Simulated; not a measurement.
Input:

```
IrO2
1.0
    4.51327     0.03545    -0.04376
    0.03545     4.46122    -0.02782
   -0.03082    -0.01960     3.11530
Ir O
2 4
Direct
  0.00000   0.00000   0.00000
  0.50000   0.50000   0.50000
  0.30799   0.30618   0.99406
  0.80844   0.19333   0.49870
  0.19156   0.80667   0.50130
  0.69201   0.69382   0.00594
```

No spin polarisation.

Calculations: r2SCAN (plane waves to 500 eV, PAW, spin-orbit coupling left out). Γ-centred 11×11×15 mesh, Fermi–Dirac width 0.05 eV.

Question: What band gap does the calculation give?

Answer: Zero.

Question: What pressure (mean of the normal stresses, compression positive) does the calculation give?

Answer: 5.7 GPa.

The cells carry an imposed strain or load. No phonon test of stability was made. No Hubbard U is applied, and correlation can decide whether such a compound is a metal. The final runs are not spin-polarised. The cell was made from IrO2 in the rutile structure (space group P4_2/mnm, No. 136) by this change: strain tensor (xx, yy, zz, yz, xz, xy) = (+0.57, −0.59, −1.46, −0.62, −0.98, +0.79) %.

The program is a first-principles code.
